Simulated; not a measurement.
Band offsets of SrZrO3 less SrTiO3 at a (001) junction, both in the cubic perovskite type (SrZrO3 held in this type, which need not be the stable form; untilted and non-polar, as the cell's symmetry holds it, where a distortion can lie lower) on the lattice of SrZrO3 strained by -3 %, plain interfaces, from a 4/4 superlattice relaxed at PBE. Every level ran on that geometry; hybrids on coarser meshes.

Levels used, each named beside its values: PBE (plane waves to 420 eV, PAW); HSE06 (plane waves to 420 eV, PAW). Geometries and values that name no level are of the first. No spin–orbit coupling; the runs are not spin-polarised; PBE gaps are too small against experiment. Its k-point mesh 6×6×1, Fermi–Dirac width 0.01 eV. HSE06 ran on meshes of its own (5×5×5, 4×4×1); its edges and gaps are taken over the mesh and over extra points off it, mostly where PBE has its edges.

```csv
level,valence offset (eV),conduction offset (eV),alignment
PBE,-0.17,–,–
"HSE06 edges, PBE line-up",?,?,?
HSE06,?,?,–
```

Q: Complete the blanks.

A: 
- HSE06 edges, PBE line-up, valence offset (eV): -0.19
- HSE06 edges, PBE line-up, conduction offset (eV): +1.50
- HSE06 edges, PBE line-up, alignment: type I
- HSE06, valence offset (eV): -0.15
- HSE06, conduction offset (eV): +1.54

Against the last row, PBE's valence offset differs by -0.02 eV (PBE less that row).
